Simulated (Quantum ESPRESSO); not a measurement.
```
TlPdF3
1.0
    4.29269     0.00000     0.00000
    0.01633     4.29273     0.00000
    0.00345     0.03399     4.29343
Tl Pd F
1 1 3
Direct
  0.99898   0.99781   0.02833
  0.50009   0.49781   0.48724
  0.00007   0.49642   0.48572
  0.50151   0.49987   0.98714
  0.49931   0.99780   0.48651
```

Method: LDA (PZ), GBRV 1.5 ultrasoft (LDA) pseudopotentials (plane waves; Quantum ESPRESSO 7.5).

The set-up and first iterations of a Quantum ESPRESSO log for TlPdF3 (P1, 5 atoms in the cell):

```
     G-vector sticks info
     --------------------
     sticks:   dense  smooth     PW     G-vecs:    dense   smooth      PW
     Sum        1681     845    253                51605    18239    3063

     bravais-lattice index     =            0
     lattice parameter (alat)  =       8.1120  a.u.
     unit-cell volume          =     533.9036 (a.u.)^3
     number of atoms/cell      =            5
     number of atomic types    =            3
     number of electrons       =        50.00
     number of Kohn-Sham states=           30
     kinetic-energy cutoff     =      40.0000  Ry
     charge density cutoff     =     320.0000  Ry
     scf convergence threshold =      1.0E-10
     mixing beta               =       0.7000
     number of iterations used =            8  plain     mixing
     energy convergence thresh.=      1.0E-04
     force convergence thresh. =      3.9E-05
     Exchange-correlation=  SLA  PZ   NOGX NOGC
   [... lines left out ...]

     atomic species   valence    mass     pseudopotential
     Tl               13.00   204.38000     Tl( 1.00)
     Pd               16.00   106.42000     Pd( 1.00)
     F                 7.00    18.99840     F ( 1.00)

     No symmetry found

   Cartesian axes

     site n.     atom                  positions (alat units)
         1        Tl     tau(   1) = (   1.0036053   1.0059652   1.0285038  )
         2        Pd     tau(   2) = (   0.5023753   0.5016729   0.4873238  )
         3        F      tau(   3) = (   0.0023488   0.5002708   0.4858035  )
         4        F      tau(   4) = (   0.5042046   0.5076915   0.9873097  )
         5        F      tau(   5) = (   0.5034971   1.0016616   0.4865936  )

     number of k points=    36  Gaussian smearing, width (Ry)=  0.0073
                       cart. coord. in units 2pi/alat
        k(    1) = (   0.0000000   0.0000000   0.0000000), wk =   0.0312500
        k(    2) = (   0.0000000   0.0000000   0.2499570), wk =   0.0625000
        k(    3) = (   0.0000000   0.0000000  -0.4999141), wk =   0.0312500
   [... 33 lines left out ...]

     Dense  grid:    51605 G-vectors     FFT dimensions: (  48,  48,  48)

     Smooth grid:    18239 G-vectors     FFT dimensions: (  36,  36,  36)

     Initial potential from superposition of free atoms

     starting charge      49.4966, renormalised to      50.0000

     negative rho (up, down):  1.213E-01 0.000E+00
     Self-consistent Calculation

     iteration #  1     ecut=    40.00 Ry     beta= 0.70

     negative rho (up, down):  1.189E-01 0.000E+00

     total energy              =    -488.24108227 Ry
     estimated scf accuracy    <       1.72851461 Ry

     iteration #  2     ecut=    40.00 Ry     beta= 0.70

     negative rho (up, down):  1.228E-01 0.000E+00

     total energy              =    -488.43088639 Ry
     estimated scf accuracy    <       6.04334815 Ry

     iteration #  3     ecut=    40.00 Ry     beta= 0.70

     negative rho (up, down):  1.227E-01 0.000E+00

     total energy              =    -489.33391941 Ry
     estimated scf accuracy    <       0.01600634 Ry
```

Task: How does the run end?

Result: The relaxation ended unconverged. BFGS gave up after 39 SCF cycles ("history already reset at previous step: exiting"), with a gradient error of 4.0E-05 Ry/bohr, just above the very tight threshold of 3.9E-05. The energy criterion was met, and each SCF cycle is separate from this failure. The last geometry is thus very close to the force target but doesn't formally meet it, and "Final energy" and "JOB DONE" don't show convergence. The log goes on:

```
   [... 8 blocks of this kind left out ...]

     iteration # 12     ecut=    40.00 Ry     beta= 0.70

     negative rho (up, down):  1.221E-01 0.000E+00

     total energy              =    -489.33684652 Ry
     estimated scf accuracy    <          1.5E-09 Ry

     iteration # 13     ecut=    40.00 Ry     beta= 0.70

     negative rho (up, down):  1.221E-01 0.000E+00
     End of self-consistent calculation

     the Fermi energy is     7.3826 ev

!    total energy              =    -489.33684652 Ry
     estimated scf accuracy    <          9.4E-11 Ry
     smearing contrib. (-TS)   =      -0.00254506 Ry
     internal energy E=F+TS    =    -489.33430146 Ry

     convergence has been achieved in  13 iterations

     negative rho (up, down):  1.221E-01 0.000E+00

     Forces acting on atoms (cartesian axes, Ry/au):

     atom    1 type  1   force =     0.00003576    0.00011430   -0.00179199
     atom    2 type  2   force =    -0.00007290    0.00001877    0.00416202
     atom    3 type  3   force =     0.00007109    0.00019782   -0.00109842
     atom    4 type  3   force =    -0.00023171   -0.00041516    0.00000513
     atom    5 type  3   force =     0.00019776    0.00008428   -0.00127674

     Total force =     0.004869     Total SCF correction =     0.000005

     BFGS Geometry Optimization
   [... lines left out ...]
     the Fermi energy is     7.4008 ev
!    total energy              =    -489.33709870 Ry
     Total force =     0.000061     Total SCF correction =     0.000001
     Final energy             =    -489.3370987011 Ry
   [... lines left out ...]

     File ./tmp/tlpdf3.bfgs deleted, as requested
Begin final coordinates

ATOMIC_POSITIONS (angstrom)
Tl               4.3139243623        4.3332510416        4.2747239537
Pd               2.1559775289        2.1529428744        2.1249232650
F                0.0096181312        2.1483517333        2.1239449058
F                2.1569949656        2.1648611862        4.2716180169
F                2.1640192728        4.2990984256        2.1241712477
End final coordinates

   JOB DONE.
```

The starting cell comes from a database of computed structures (which also holds hypothetical and non-ambient phases and stackings), without a prior relaxation at this level. Its lattice was rescaled by up to half a per cent. For this run, on top of that: one atom moved by 0.15 angstrom.

The run was DFT, LDA (PZ), plane waves, GBRV 1.5 ultrasoft (LDA) pseudopotentials. Main settings of its input:

| setting | value |
|---|---|
| ecutwfc | 40 Ry |
| ecutrho | 320 Ry |
| occupations | smearing |
| smearing | gaussian |
| degauss | 0.0073499 Ry |
| potentials | {Tl: tl_lda_v1.2.uspp.F.UPF, Pd: pd_lda_v1.4.uspp.F.UPF, F: f_lda_v1.4.uspp.F.UPF} |
| K_POINTS | automatic 4 4 4 0 0 0 |
| forc_conv_thr | 3.9e-05 Ry/bohr |
| conv_thr | 1e-10 Ry |
